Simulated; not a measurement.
We consider A15 V3Si (cubic form, which distorts at low temperature), described by r²SCAN+rVV10 (PAW).

Numerical settings: plane-wave cutoff 560 eV, 12×12×12 k mesh, Fermi–Dirac smearing 0.05 eV, no spin polarisation, scalar-relativistic PAW data made under PBE.

Energies at three volumes about the minimum:

| V (Å³/atom) | E − E_lowest (meV/atom) |
|---|---|
| 12.462 | 3.44 |
| 12.716 | 0.00 |
| 12.970 | 3.18 |

### Question
Fit a parabola by hand: where is the minimum, what lattice constant follows, and what is the bulk modulus?

### Answer
Slopes: (0.00 − 3.44)/(12.716 − 12.462) = -13.543 and (3.18 − 0.00)/(12.970 − 12.716) = 12.520 meV/Å³. Curvature E″ = 2 × (12.520 − (-13.543))/(12.970 − 12.462) = 102.610 meV/Å⁶. From the middle of the first interval, the slope vanishes at V0 = 12.5890 − (-13.543)/102.610 = 12.721 Å³/atom. B = V0 E″ = 12.721 × 102.610 meV/Å³ × 0.1602 GPa per meV/Å³ = 209 GPa. With 8 atoms in the cube, a = (8 × 12.721)^(1/3) = 4.669 Å. The full Birch–Murnaghan fit to all volumes gives V0 = 12.717 Å³/atom and B0 = 208 GPa.

Measured, for comparison: bulk modulus 171 GPa (300 K, not corrected to a static lattice, our sources range from 171 to 176; as tabulated in Lu and Klein (1997), arXiv:cond-mat/9704251); lattice constant a 4.724 Å (temperature not stated, not corrected to a static lattice; as tabulated in Zeng et al. (2023), arXiv:2309.11055). Computed (rounded) less measured: bulk modulus +22 % (+18 % to +22 % over the range).

Note: symmetry holds this phase in the static calculation, where it need not be a minimum.
